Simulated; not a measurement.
## NaNbO$_{3}$ (P4/mbm): band-edge transport data

Consider the following.

```
NaNbO3
1.0
    5.47750     0.00000     0.00000
    0.00000     5.47750     0.00000
    0.00000     0.00000     3.95490
Na Nb O
2 2 6
Direct
  0.00000   0.50000   0.50000
  0.50000   0.00000   0.50000
  0.50000   0.50000   0.00000
  0.00000   0.00000   0.00000
  0.80192   0.69808   0.00000
  0.19808   0.30192   0.00000
  0.30192   0.80192   0.00000
  0.69808   0.19808   0.00000
  0.00000   0.00000   0.50000
  0.50000   0.50000   0.50000
```

All values below come from PBEsol, rigid bands (plane waves, PAW, scalar-relativistic). Geometry: cell and atoms relaxed with PBEsol.

The band gap is 1.67 eV, the electron conductivity mass (300 K, dilute) is 0.59 (x), 0.59 (y), 0.28 (z) mₑ and the hole conductivity mass (300 K, dilute) is 2.7 (x), 2.7 (y), 1.12 (z) mₑ. The effective density of states N_c (300 K) comes out as 4.8e19 cm⁻³ and the effective density of states N_v (300 K) is 2.7e20 cm⁻³. The density-of-states mass, electrons is 1.54 mₑ and the density-of-states mass, holes is 4.9 mₑ. The Seebeck coefficient, n-type 1e19 cm⁻³, 300 K is -356 μV/K and the best n-type power factor at 300 K for τ = 10 fs (best axis; densities from 1e16 to 1e21 cm⁻³ tried, whether or not they can be reached) comes out as 33 μW/(cm·K²) at 3e20 cm⁻³. The Seebeck coefficient, p-type 1e19 cm⁻³, 300 K is 504 μV/K.

Rigid bands; masses and Seebeck coefficients take one relaxation time τ for all states and one kind of carrier; polarons and phonon drag are left out. Spin-orbit coupling is left out; where it splits the top of the valence band, N_v and the p-type Seebeck coefficient come out somewhat high without it.

Formula and space group known from diffraction (Crystallography Open Database), not checked to be the room-temperature form: NaNbO3 (P4/mbm).
